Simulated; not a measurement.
**How far to go with the k-point mesh: a (100) slab of Ti (cut from a parent of space group no. 191; 6 atoms in the cell)**

```yaml
crystal:
  lattice:
    - [4.54453, 0.00000, 0.00000]
    - [0.00000, 2.81211, 0.00000]
    - [0.00000, 0.00000, 20.55951]
  atoms:
    - { symbol: Ti, position: [0.75000, 0.00000, 0.40429] }
    - { symbol: Ti, position: [0.25000, 0.50000, 0.46809] }
    - { symbol: Ti, position: [0.25000, 0.50000, 0.34048] }
    - { symbol: Ti, position: [0.25000, 0.00000, 0.59571] }
    - { symbol: Ti, position: [0.75000, 0.50000, 0.65953] }
    - { symbol: Ti, position: [0.75000, 0.50000, 0.53190] }
```

Method: PBE (plane waves, PAW).

Base settings: basis.ecutwfc = 420 eV; kpoints.mp_grid.grid = 6 9 1; hamiltonian.xc = pbe; hamiltonian.pseudopotentials = {kind: paw} (the program's default PAW files); scf.occupations.method = fermi_dirac; scf.occupations.width = 0.1 eV.

Only quantities that move along the ladder and can be compared are tabulated.

The count of work is k-points × plane waves × bands × iterations; it is no time. Core times come from one kind of shared machine, to one figure; runs under 30 s give none.

The starting cell comes from a database of computed structures (which also holds hypothetical and non-ambient phases and stackings), without a prior relaxation at this level. The slab is cut from that crystal, and its faces are unrelaxed. Its lattice was rescaled by up to half a per cent. Spin polarisation is off.

```tsv
kpoints.mp_grid.grid	free energy less the last step's (meV/atom)	largest difference of a force vector from the last step's (eV/Å)	count of work / last	core time / last (rough)
2 2 1	-291.32	0.483	0.028	–
2 3 1	9.64	0.259	0.028	–
2 4 1	30.07	0.208	0.037	–
3 4 1	4.26	0.042	0.037	–
3 5 1	-11.81	0.038	0.037	–
4 5 1	-5.86	0.021	0.056	–
4 6 1	3.46	0.017	0.075	–
5 7 1	2.28	0.021	0.075	–
5 9 1	-0.86	0.023	0.094	–
6 9 1	-0.69	0.008	0.12	–
6 10 1	0.05	0.006	0.15	–
7 12 1	-0.11	0.003	0.17	–
9 14 1	-0.01	0.001	0.25	0.2
10 16 1	0.02	0.001	0.34	0.3
12 19 1	0.01	0.000	0.44	0.4
14 22 1	0.00	0.000	0.60	0.6
16 26 1	0.00	0.000	0.79	0.6
19 30 1	0.00	0.000	1.0	1
```

Coarsest kpoints.mp_grid.grid that holds the forces within 0.005 eV/Å of the last step, with all finer ones: 7 12 1, at 0.17 of the last step's count of work; the step before is off by 0.006 eV/Å.

Coarsest kpoints.mp_grid.grid that holds the free energy within 2 meV/atom of the last step, with all finer ones: 5 9 1, at 0.094 of the last step's count of work; the step before is off by 2.3 meV/atom.

Keys are those of the program.
